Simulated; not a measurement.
System: zinc-blende ZnO (metastable phase). Method: r²SCAN0 (PAW).

Settings: plane-wave cutoff 520 eV, 8×8×8 k mesh, Fermi–Dirac smearing 0.01 eV, scalar-relativistic PAW data made under PBE.

Pressure at four volumes; x = ln(V/11.621 Å³). One pressure is withheld.

| V (Å³/atom) | x | P (GPa) |
|---|---|---|
| 11.040 | -0.0513 | 9.40 |
| 11.621 | 0.0000 | 0.24 |
| 11.821 | 0.0171 | -2.38 |
| 12.202 | 0.0488 | ? |

**Question.** Pass a parabola P(x) through the three rows shown, estimate the bulk modulus and its pressure derivative near zero pressure, and predict the withheld pressure.

**Answer.** Slopes between the rows: (0.24 − (9.40))/(0.0000 − (-0.0513)) = -178.56 and (-2.38 − (0.24))/(0.0171 − (0.0000)) = -153.22 GPa. Their difference over the span 0.0684 is c = 25.34/0.0684 = 370.5 GPa, so P(x) = 9.40 + (-178.56)(x − (-0.0513)) + 370.5 (x − (-0.0513))(x − (0.0000)). At the middle row B = −dP/dx = −[-178.56 + 370.5 × 0.0513] = 159.6 GPa, and B′ = dB/dP = 2c/B = 4.6. At x = 0.0488 the parabola gives -6.66 GPa; the run gives -6.78 GPa. The Birch–Murnaghan fit to the energies at all volumes has B0 = 159 GPa and B′ = 4.4.

Note: the relaxation could not lower the start's symmetry, so the cell can be a saddle point above a distorted one.
